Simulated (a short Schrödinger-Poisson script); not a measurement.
**MOS inversion layer, Al2O3 on p-type In0.53Ga0.47As**

Stack: MOS inversion layer, Al2O3 on p-type In0.53Ga0.47As, at 300 K.

```csv
layer,material,thickness (nm),Na (cm⁻³)
1,Al2O3,5,-
2,In0.53Ga0.47As,620,4.1e17
```

Constants are typed, rounded textbook-type inputs, not results; the design itself was drawn at random and stands for no fabricated device. Al2O3: permittivity 9, conduction-band edge (eV) 3.16, gap (eV) 6.8, electron mass (mₑ) 0.3. In0.53Ga0.47As: permittivity 13.9, conduction-band edge (eV) 0, gap (eV) 0.74, Nv at 300 K (cm⁻³) 7.7e18.

Channel valleys (confinement mass, in-plane density-of-states mass, number): Γ 0.041, 0.041, 1. At the gate the conduction-band edge of layer 1 lies 3.22 eV − eVg above the Fermi level of the channel; the field vanishes at the back. Gaps are held at their typed values at every temperature. Mesh 0.03 nm at interfaces.

Solved with a short Schrödinger-Poisson script written for these runs: 1D Poisson equation in equilibrium, electrons quantum, Hartree plus LDA exchange-correlation (BenDaniel-Duke, 12 states a valley, the channel's in-plane mass for all, wave functions free to enter the dielectric), parabolic valleys, classical holes, full ionisation, no traps, pinning or gate leakage.

```
Vg (V)  electrons (cm⁻²)  C (μF/cm²)  Γ E0 (meV)  Γ E1 (meV)
------  ----------------  ----------  ----------  ----------
0.1               7.00e6       0.241       286.0       408.1
0.2               1.42e8       0.226       208.2       339.4
0.3               3.09e9       0.225       128.4       267.9
0.4              5.78e10       0.393        51.0       198.9
0.5              3.42e11       0.718        -3.8       152.1
0.6              7.91e11       0.834       -41.2       121.9
0.7              1.29e12       0.872       -73.3        96.6
0.8              1.81e12       0.892      -103.8        72.8
0.9              2.34e12       0.910      -133.2        50.0
1                2.89e12       0.932      -161.5        28.7
1.1              3.46e12       0.954      -188.3         9.5
1.2              4.04e12       0.973      -213.8        -7.8
1.3              4.64e12       0.988      -238.3       -23.6
1.4              5.25e12       1.000      -262.2       -38.5
1.5              5.86e12        1.01      -285.7       -52.7
1.6              6.48e12        1.02      -309.0       -66.6
1.7              7.11e12        1.02      -332.0       -80.2
```

Gate voltages with under 1e6 electrons/cm² are left out.

Subbands count from the Fermi level.

Above a few 1e12 electrons/cm² a light Γ valley is non-parabolic and upper valleys begin to fill, which the model leaves out.
